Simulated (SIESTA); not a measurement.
Input and output of a self-consistent single point for InSe (P6_3/mmc, 8 atoms in the cell) (SIESTA).

Level of theory: SIESTA with GGA PBE, numerical atomic orbitals TZP, PseudoDojo PBE standard norm-conserving potentials (rewritten from UPF to PSML).

The change in words: lattice scaled by 0.98. Reference geometry:
```
InSe
1.0
    4.01344     0.00000     0.00000
   -2.00672     3.47574     0.00000
    0.00000     0.00000    17.30644
In Se
4 4
Direct
  0.33333   0.66667   0.33030
  0.66667   0.33333   0.66970
  0.66667   0.33333   0.83030
  0.33333   0.66667   0.16970
  0.33333   0.66667   0.59732
  0.66667   0.33333   0.40268
  0.66667   0.33333   0.09732
  0.33333   0.66667   0.90268
```

Reference input (self-consistent single point, DFT, GGA PBE, numerical atomic orbitals TZP, PseudoDojo PBE standard norm-conserving potentials (rewritten from UPF to PSML)): XC.functional = GGA; XC.authors = PBE; potentials = PseudoDojo PBE standard; PAO.BasisSize = TZP; PAO.EnergyShift = 0.005 Ry; MeshCutoff = 400 Ry; kgrid.MonkhorstPack = 5 5 1; OccupationFunction = FD; ElectronicTemperature = 50 meV; MaxSCFIterations = 150; SCF.Mixer.Method = Broyden; SCF.Mixer.Weight = 0.1. This run's input differs from it in these lines:

```diff
@@ -12,5 +12,5 @@
 %block LatticeVectors
-     4.013438000    0.000000000    0.000000000
-    -2.006719000    3.475739000    0.000000000
-     0.000000000    0.000000000   17.306441000
+     3.933169000    0.000000000    0.000000000
+    -1.966585000    3.406224000    0.000000000
+     0.000000000    0.000000000   16.960312000
 %endblock LatticeVectors
@@ -18,10 +18,10 @@
 %block AtomicCoordinatesAndAtomicSpecies
-    -0.000003792    4.378798717   10.802274445  1
-     3.792153111    2.189396074   21.902159237  1
-     3.792153111    2.189396074   27.154491286  1
-    -0.000003792    4.378798717    5.549942396  1
-    -0.000003792    4.378798717   19.535012327  2
-     3.792153111    2.189396074   13.169421355  2
-     3.792153111    2.189396074    3.182795486  2
-    -0.000003792    4.378798717   29.521638196  2
+    -0.000004346    4.291222465   10.586228844  1
+     3.716309507    2.145608014   21.464115824  1
+     3.716309507    2.145608014   26.611401178  1
+    -0.000004346    4.291222465    5.438943490  1
+    -0.000004346    4.291222465   19.144311877  2
+     3.716309507    2.145608014   12.906032791  2
+     3.716309507    2.145608014    3.119139543  2
+    -0.000004346    4.291222465   28.931205125  2
 %endblock AtomicCoordinatesAndAtomicSpecies
```

Output (repeated stretches shortened):

```
        iscf     Eharris(eV)        E_KS(eV)     FreeEng(eV)     dDmax    Ef(eV) dHmax(eV)
   scf:    1   -20415.305557   -20425.307442   -20425.307443  1.552711 -4.056440  4.612234
   scf:    2   -20427.650845   -20426.590045   -20426.590048  0.029730 -4.040151  3.332680
   scf:    3   -20427.847990   -20427.457066   -20427.457080  0.067578 -4.016068  1.287585
   scf:    4   -20427.687093   -20427.626093   -20427.626155  0.138972 -4.062015  0.349315
   scf:    5   -20427.559108   -20427.634851   -20427.634922  0.018521 -4.041152  0.430871
   [... 3 lines left out ...]
   scf:    9   -20427.659181   -20427.659179   -20427.659243  0.000179 -4.044697  0.001811
   scf:   10   -20427.659180   -20427.659179   -20427.659244  0.000053 -4.044626  0.001351
   scf:   11   -20427.659180   -20427.659180   -20427.659244  0.000055 -4.044527  0.001233
   scf:   12   -20427.659180   -20427.659180   -20427.659244  0.000050 -4.044457  0.000944
SCF Convergence by DM+H criterion
max |DM_out - DM_in|         :     0.0000501619
max |H_out - H_in|      (eV) :     0.0009437579
SCF cycle converged after 12 iterations

Using DM_out to compute the final energy and forces

siesta: E_KS(eV) =           -20427.6592

siesta: E_KS - E_eggbox =    -20427.6592

siesta: Atomic forces (eV/Ang):
     1    0.000053   -0.000030   -0.701855
     2   -0.000053    0.000030    0.701855
     3   -0.000053    0.000030   -0.701855
     4    0.000053   -0.000030    0.701855
     5    0.000052   -0.000029   -1.233376
     6   -0.000052    0.000029    1.233376
     7   -0.000052    0.000029   -1.233376
     8    0.000052   -0.000029    1.233376
   Tot    0.000000   -0.000000   -0.000000
   Max    1.233376
   Res    0.579341    sqrt( Sum f_i^2 / 3N )
   Max    1.233376    constrained

   [... lines left out ...]
siesta: FreeEng =    -20427.659244
   [... lines left out ...]
siesta:    -0.052450    0.000092   -0.000000
siesta:     0.000092   -0.052345   -0.000000
siesta:    -0.000000   -0.000000   -0.043714

siesta: Cell volume =        227.221619 Ang**3

siesta: Pressure (static):
siesta:                Solid            Molecule  Units
siesta:           0.00053916          0.00039614  Ry/Bohr**3
siesta:           0.04950314          0.03637161  eV/Ang**3
siesta:          79.31277090         58.27374041  kBar
```

The run converged in 12 iterations. Against the reference run the free energy goes up by 64.3 meV/atom, the pressure goes from 3.87 to 7.93 GPa, the largest force goes from 0.660 to 1.233 eV/Å and the gap on the mesh goes from 0.507 to 0.690 eV.

The starting cell comes from a database of computed structures (which also holds hypothetical and non-ambient phases and stackings), without a prior relaxation at this level. Its lattice was rescaled by a random factor within 2.5 % of one. For this run, on top of that: lattice scaled by 0.98. Values carry the incompleteness of an atom-centred basis. With a pressure of about 8 GPa the cell is away from its equilibrium volume at this level. Forces in this geometry exceed 1 eV/Å.

Cost on one core of a shared machine: roughly 3 min.
